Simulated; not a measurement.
For CoGe (C2/m, No. 12, 8 atoms in the cell; start mp-21237), PBE-D3(BJ) (PAW) gives:

equilibrium volume per atom: 12.93 Å³/atom
enthalpy of formation: -0.272 eV/atom

Q: What does r²SCAN-D4 (PAW) give for the same quantities?

A: 
- equilibrium volume per atom: 12.83 Å³/atom (drops by 0.8 %)
- formation enthalpy: -0.085 eV/atom (moves by +0.187 eV/atom)

Changes are worked out from the printed values.

Unless a cell is named, each level is at its own relaxed cell (PBE-D3(BJ) 12.93, r²SCAN-D4 12.83 Å³/atom).

The crystal itself was run without spin with PBE-D3(BJ), r²SCAN-D4; a magnetic state was not tried in these runs.

Caveats: the relaxation could not lower the start's symmetry, so the cell can be a saddle point above a distorted one (PBE-D3(BJ), r²SCAN-D4). The program's density-functional and Hartree–Fock values are scalar-relativistic unless marked +SOC, with PAW data made under PBE.

A start named mp-… is a Materials Project structure, which need not be a measured phase.
